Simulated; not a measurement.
SiSe2, point defects

The parent structure is a 12-atom supercell of SiSe2 (space group Ibam, No. 72; a = 6.301 Å, b = 9.302 Å, c = 5.856 Å; made of chains) at its relaxed geometry.

One neutral defect a cell, atoms relaxed at fixed cell.

Calculations: PBEsol, PAW, 420 eV (spin-orbit coupling left out).

```csv
variant,largest displacement of a host atom from its site in the perfect cell,pressure
perfect supercell,–,0.0 GPa
"Si on a Se site (antisite), unshaken start",0.56 Å,-0.5 GPa
Li interstitial (started 2.41 Å from the nearest host atom),0.21 Å,-0.3 GPa
Pb on a Se site,0.41 Å,0.8 GPa
Si vacancy,1.43 Å,-0.4 GPa
"Se interstitial (started 2.41 Å from the nearest host atom), unshaken start",0.38 Å,0.6 GPa
```

The cell is small, so the values are those of an ordered compound at a high defect concentration; dilute-limit values will differ. The mesh was chosen for an insulator and is coarse for the gapless case. The Se interstitial started from the unshaken host sites, off any inversion centre, and relaxed into a cell with inversion symmetry (P-1), which may be a saddle; the antisite also started from the unshaken host sites, and its cell has no symmetry (P1); the others started slightly shaken. Starting moments died away, wholly or in part, for Si on a Se site (antisite), Li interstitial (started 2.41 Å from the nearest host atom), Pb on a Se site and Si vacancy and more; another magnetic solution may exist. No dispersion term is included in the PBEsol runs.
